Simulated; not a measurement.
Take ZrC in the rock salt structure (space group Fm-3m, No. 225; a = 4.709 Å; relaxed with 0.1 eV smearing) as the base. Axes: x, y, z lie along the cube axes.

Computed with PBE (PAW, no spin-orbit coupling).

Before the change:

```
Item                             Value
-----------------------------  -------
Band gap                          zero
Shortest interatomic distance  2.354 Å
```

The change: the cell is compressed by 1.50 % along z with no lateral relaxation; the atoms relax in the strained cell.

Problem. How does this affect the stress, band gap, energy relative to the base and shortest interatomic distance?

Solution. The stress (xx, yy, zz, yz, xz, xy; compression positive) amounts to (1.6, 1.6, 7.5, 0.0, 0.0, 0.0) GPa; the band gap stays zero; the energy goes up by 4.5 meV/atom; the shortest interatomic distance decreases by 0.035 Å (2.354 Å → 2.319 Å).

Stability against distortions was not tested. All final runs are without spin polarisation.
